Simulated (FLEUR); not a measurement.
The end of a FLEUR log for Al2Cu (I4mm, 3 atoms in the cell) (DFT, LDA (Perdew-Zunger), all-electron FLAPW (FLEUR), scalar-relativistic valence):

```
      Welcome to FLEUR        (www.flapw.de)
      MaX-Release 8.1          (www.max-centre.eu)

 ========== k-point set info ==========
 Selected k-point list: default-1
 k-point list type: mesh
 2 x 2 x 2
 Number of k points: 4

 ------------Calculation Setup---------------------------
           1           2           4
 Number of basis functions:          317
 Instability in determination of fermi-level,
 doubled temperature broading to continue
 Instability in determination of fermi-level,
 doubled temperature broading to continue
 Instability in determination of fermi-level,
 doubled temperature broading to continue
 Instability in determination of fermi-level,
 doubled temperature broading to continue
 Instability in determination of fermi-level,
 doubled temperature broading to continue
 Instability in determination of fermi-level,
 doubled temperature broading to continue
 Instability in determination of fermi-level,
 doubled temperature broading to continue
 Instability in determination of fermi-level,
 doubled temperature broading to continue
 Instability in determination of fermi-level,
 doubled temperature broading to continue
 Instability in determination of fermi-level,
 doubled temperature broading to continue
 Instability in determination of fermi-level,
 doubled temperature broading to continue
 Instability in determination of fermi-level,
 doubled temperature broading to continue
 Instability in determination of fermi-level,
 doubled temperature broading to continue
 Instability in determination of fermi-level,
 doubled temperature broading to continue
 Instability in determination of fermi-level,
 doubled temperature broading to continue
 Instability in determination of fermi-level,
 doubled temperature broading to continue
 Instability in determination of fermi-level,
 doubled temperature broading to continue
 Instability in determination of fermi-level,
 doubled temperature broading to continue
 Instability in determination of fermi-level,
 doubled temperature broading to continue
 Instability in determination of fermi-level,
 doubled temperature broading to continue
 Instability in determination of fermi-level,
 doubled temperature broading to continue
**************FLEUR-Error*****************
Error message: Determination of fermi-level did not converge
Error occurred in subroutine: ef_newton
Hint: change temp. broad., set gauss = T, or use finer k mesh
Error from PE:0/1
 Last known location:
```

Main settings of its input:

```
setting                        value
--------------------  --------------
Kmax                      3.9 1/bohr
GmaxXC                   15.6 1/bohr
xcFunctional                      pz
jspins                             1
l_soc                              F
mode                            hist
fermiSmearingEnergy   0.00367493 Htr
mesh (inpgen div1-3)           2 2 2
inpgen gamma flag               true
Gmax                     15.6 1/bohr
numbands                           0
maxIterBroyd                      15
```

What can be behind this stop?

The search for the Fermi level (ef_newton) failed, which is not slow convergence of the density, so more iterations wouldn't help. The code had already doubled the broadening many times in vain, so a somewhat wider smearing is unlikely to cure it either. The mesh of 2 x 2 x 2 is very coarse for a metal, and a finer one or gauss = T, both named in the code's hint, are the next things to try. The log alone doesn't settle the root cause: unsound eigenvalues from the basis or the starting density could also be behind it.

The starting cell comes from a database of computed structures (which also holds hypothetical and non-ambient phases and stackings), without a prior relaxation at this level. Its lattice was rescaled by up to half a per cent. One atom was moved a little off its site on purpose. For this run, on top of that: lattice scaled by 0.98. Values depend on the basis (sphere radii, cutoffs, local orbitals), which need not be converged.
